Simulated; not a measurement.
Base system: SrRuO3 in the cubic perovskite structure (space group Pm-3m, No. 221; a = 3.907 Å; ferromagnetic; a cell from a computed database, its experimental status unchecked).

Level of theory: PBEsol, PAW, cutoff 420 eV, spin-orbit coupling left out.

Before the change:

```
Quantity                           Result
-----------------------------  ----------
Shortest interatomic distance  3.692 bohr
```

One thing is altered: a hydrostatic pressure of 3 GPa.

Question: How does this affect the shortest interatomic distance?

Answer: The shortest interatomic distance decreases by 0.0193 bohr (3.692 bohr → 3.672 bohr).

The magnetic state is the one reached from the starting moments; the real material's order can differ, and small cells can't hold many antiferromagnetic ones. Load acts through the strain it causes; cell and atoms are relaxed under it. No phonon test of stability was made. No Hubbard U is applied, and correlation can decide whether such a compound is a metal. Many cubic perovskites are stable only at high temperature; tilts and polar distortions were not tested.
